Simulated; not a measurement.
## A computed series for HfSi2: response to strain

Consider HfSi2 (space group Cmcm, No. 63; a = 3.6828 Å, b = 14.5980 Å, c = 3.6582 Å). Axes: x, y, z lie along a, b, c of the conventional cell.

Strains are applied to the cell and any free atomic positions relax; under biaxial strain the out-of-plane vector relaxes too.

Levels (PAW): PBE (420 eV, no spin-orbit coupling); PBEsol (420 eV, no spin-orbit coupling).

The base cell above is that of PBE; each level relaxes its own structures.

Notes on the quantities. energy relative to the base: free energy F.

```csv
case,"energy relative to the base, PBE","energy relative to the base, PBEsol"
"biaxial strain −3.92 %, plane normal [001], relaxed out of plane",+40 meV/atom,+41 meV/atom
"biaxial strain −3.18 %, plane normal [001], relaxed out of plane",+26 meV/atom,+27 meV/atom
"biaxial strain +2.12 %, plane normal [001], relaxed out of plane",+10 meV/atom,+11 meV/atom
"biaxial strain +4.68 %, plane normal [001], relaxed out of plane",+47 meV/atom,+49 meV/atom
isotropic strain −2.96 %,+58 meV/atom,+61 meV/atom
isotropic strain +4.33 %,+99 meV/atom,+103 meV/atom
uniaxial strain ε_xx = +0.65 %,+0.5 meV/atom,+0.5 meV/atom
uniaxial strain ε_yy = +3.10 %,+8.5 meV/atom,+8.7 meV/atom
uniaxial strain ε_zz = −4.46 %,+30 meV/atom,+31 meV/atom
uniaxial strain ε_zz = +1.77 %,+4.2 meV/atom,+4.4 meV/atom
"strain tensor (xx, yy, zz, yz, xz, xy) = (−1.73, −2.01, −2.60, −1.90, −0.23, +0.12) %",+40 meV/atom,+42 meV/atom
tensor shear ε_xz = +2.42 %,+15 meV/atom,+16 meV/atom
```

The two levels differ by at most about 4.3 meV/atom. Near ties aside, they put the cases in the same order.

Without a gap, meshes like the base's 13×13×13 leave anisotropic stresses uncertain by several tenths of a GPa, and small strain energies with them. Stability against distortions was not tested. All final runs are without spin polarisation.
